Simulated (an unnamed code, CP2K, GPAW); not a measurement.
**Code comparison for Mg2Ge (Fm-3m, 3 atoms in the cell)**

Self-consistent single point.

```
CELL_PARAMETERS angstrom
      0.00000     3.20244     3.20244
      3.20244     0.00000     3.20244
      3.20244     3.20244     0.00000
ATOMIC_POSITIONS crystal
  Mg 0.75000 0.75000 0.75000
  Mg 0.25000 0.25000 0.25000
  Ge 0.00000 0.00000 0.00000
```

Shared settings, as the unnamed code writes them: kpoints.mp_grid.grid = 6 6 6; scf.occupations.method = fermi_dirac; scf.occupations.width = 0.136 eV. Potentials and cutoffs stand in the table.

```
code                                                                         model  pressure (GPa)        cutoff
------  --------------------------------------------------------------------------  --------------  ------------
unnamed                                    PBEsol, default PAW files made with PBE           -1.05       default
GPAW                         PBEsol, GPAW PAW datasets PBEsol (made by gpaw-setup)           -0.86        800 eV
CP2K    PBEsol, GPW, DZVP-MOLOPT-SR-GTH basis, GTH-PBE potentials (GTH_POTENTIALS)            1.67  grid 1000 Ry
```

The spread over the programs that give each value: pressure within 2.72 GPa.

CP2K uses small atom-centred bases, whose incompleteness enters pressures, forces and empty levels differently from a plane-wave cutoff. The unnamed code's pressure is given at a fixed set of plane waves, as the other plane-wave codes print theirs. In the pressure, CP2K (by 2.63) lies more than 1 GPa from the median of the plane-wave programs.

The starting cell comes from a database of computed structures (which also holds hypothetical and non-ambient phases and stackings), without a prior relaxation at this level. Its lattice was rescaled by a random factor within 2.5 % of one.

Left out of this page: ABINIT and FLEUR (with a known weakness of the program); Elk (not drawn, or without a comparable value); SIESTA (unsound by tests on forces, stress, charge or solver warnings).

Keys are those of the unnamed code.
